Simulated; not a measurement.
# MoSe2, stacking variants

Base system: MoSe2 in the 2H-MoS2 type structure (space group P6_3/mmc, No. 194; a = 3.277 Å, c = 12.731 Å; layered, stacked along the Cartesian z axis).

Each stacking is fully relaxed; a/√3 is a third of the long diagonal of a hexagonal layer's cell, and shifts in brackets are in units of the in-plane vectors.

Level of theory: PBE-D3(BJ)/PAW, without spin-orbit coupling, earlier PAW set.

Notes on the quantities. energy relative to the base: σ→0; gap character: in this cell's own zone, which can be folded.

```tsv
variant	shortest interatomic distance	band gap	energy relative to the base	gap character
base	2.526 Å	0.74 eV	0 meV/atom	indirect, Γ → K–Γ (47 % along)
one layer a cell, next layer not shifted, start P-6m2	2.527 Å	1.15 eV	+37 meV/atom	indirect, A → K–Γ (47 % along)
two layers a cell, second turned by 180° and shifted by a/√3 the other way, start P6_3/mmc	2.527 Å	0.81 eV	+9 meV/atom	–
two layers a cell, second shifted by a/√3 one way, start P-6m2	2.526 Å	0.74 eV	+1 meV/atom	indirect, Γ → K–Γ (41 % along)
one layer a cell, next layer shifted by a/√3 one way, start R3m	2.526 Å	0.75 eV	+1 meV/atom	indirect, T → Γ–S₀ (53 % along)
two layers a cell, second turned by 180° and shifted by a/√3 one way, start P6_3/mmc	2.527 Å	1.14 eV	+36 meV/atom	indirect, Γ → K–Γ (47 % along)
```

Semilocal Kohn–Sham gaps tend to fall short of experiment. Stability against distortions was not tested. Labels are those of the standard path for the cell's own space group.
